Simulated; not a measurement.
Starting geometry of a relaxation of a model of amorphous Si32O32, as a machine-learned potential (CHGNet) left it. It is a model cell: composition and starting density were chosen by hand, and all elements were melted together. Formal charges leave 64 electrons over.

```xyz
64
Lattice="10.1730 0.0000 0.0000 0.0000 10.1730 0.0000 0.0000 0.0000 10.1730" Properties=species:S:1:pos:R:3 pbc="T T T"
Si     2.7761     2.1237     8.5899
Si     7.6376     1.2350     9.4782
Si     1.8771     2.6874     3.2649
Si     9.4259     8.7142     0.2895
Si     4.1120     6.2458    10.0928
Si     7.2090     9.4193     0.4758
Si     2.5499     4.0197     5.8806
Si     6.7419     3.2342     3.2172
Si     2.0961     0.0915     0.5795
Si     7.6217     4.2962     0.4714
Si     4.9375     9.1937     7.5917
Si     9.2332     2.6742     0.2418
Si     1.5360     9.3914     6.6306
Si     4.3031     2.6871     6.7179
Si     8.4977     7.8367     4.0771
Si     2.7047     3.6044     0.2676
Si     3.5740     7.6504     1.7085
Si     9.2759     1.6376     2.3646
Si     7.0564     3.6756     6.2149
Si     1.6934     6.7499     2.8221
Si     6.0611     9.0923     2.6561
Si     3.0370     6.8564     7.1619
Si     1.0058     2.9146     7.2387
Si     9.2802     6.6613     1.4545
Si     0.6892     3.9516     9.2640
Si     6.3496     7.9275     8.9900
Si     8.3294     6.3836     6.9090
Si     0.1053     6.8927     8.0700
Si     0.0538     0.8663     6.8721
Si     4.4918     1.3870     3.9761
Si     7.9853     0.7817     7.2069
Si     0.5449     8.6048     3.7244
O      2.4767     0.5790     9.2345
O      2.1268     3.9426     4.2854
O      0.6051     6.0540     1.7206
O      5.2065     2.6622     3.2450
O      5.6751     6.6287     9.8296
O      3.1840     9.1184     0.9702
O      5.0733     0.0514     3.2942
O      7.2365     8.8571     3.7770
O      6.8500     4.2357     1.9550
O      4.7251     1.4822     5.5900
O      2.8811     1.4556     3.6953
O      3.2779     6.3963     8.6915
O      8.1689     6.9795     5.4122
O      5.0950     7.7798     2.4635
O      2.3142     3.1523     1.7822
O      4.0604     8.0287     6.6886
O      5.5844     3.7407     6.9387
O      0.5750     5.6249     8.9515
O      0.3201     2.2440     3.3611
O      1.4546     7.5595     7.1946
O      7.5821     2.1517     6.3206
O      7.8307     2.0186     3.1365
O      2.9308     5.6290     6.1348
O      8.0544     4.7613     6.8982
O      0.5763     9.6793     0.6680
O      8.4225     6.7153     2.8537
O      6.9511     4.0668     4.6173
O      7.2546     7.1411     7.8705
O      1.4890     9.0262     5.0278
O      8.3817     5.7605     0.4352
O      9.8325     8.1916     8.9628
O      3.9662     4.6815     0.3652
```

Computed with PBE, scalar-relativistic without spin-orbit coupling (plane waves to 420 eV, PAW). Sampling: the zone centre alone; Fermi-Dirac width 0.02 eV; no spin polarisation. The cell may change its volume and shape.

Cut-offs for bonds: Si-Si 2.60 Å, Si-O 1.90 Å, O-O 1.58 Å. Two cations that share two anions don't count as bonded, nor two that share one unless they lie closer than Si-Si 2.38 Å.

### Question
What does the relaxation do?

### Answer
The energy falls by 94 meV/atom in 47 steps, and the largest force component goes from 1.50 to 0.020 eV/Å. Self-consistency was reached. The volume changes by -0.6 %, to 1046.7 Å³ (the energy change holds a step of up to some meV/atom where a fresh plane-wave basis is taken at the new cell). Stress components of up to 0.0 GPa stay. Mean coordination at one set of cut-offs (Si counts both Si and O neighbours): Si 3.62 to 3.81, O 2.00 to 2.00. A later run seeded with moments lost them.

### Question
Which 6 atoms move most, and how (Å, apart from the cell's own change and a common shift)?

### Answer

```tsv
atom	dx	dy	dz
O33	1.68	-0.62	-0.74
Si13	-0.33	1.32	0.30
Si29	-1.03	-0.25	0.45
Si31	-1.08	0.03	-0.20
Si1	0.40	-0.85	-0.18
O61	0.02	0.78	0.48
```
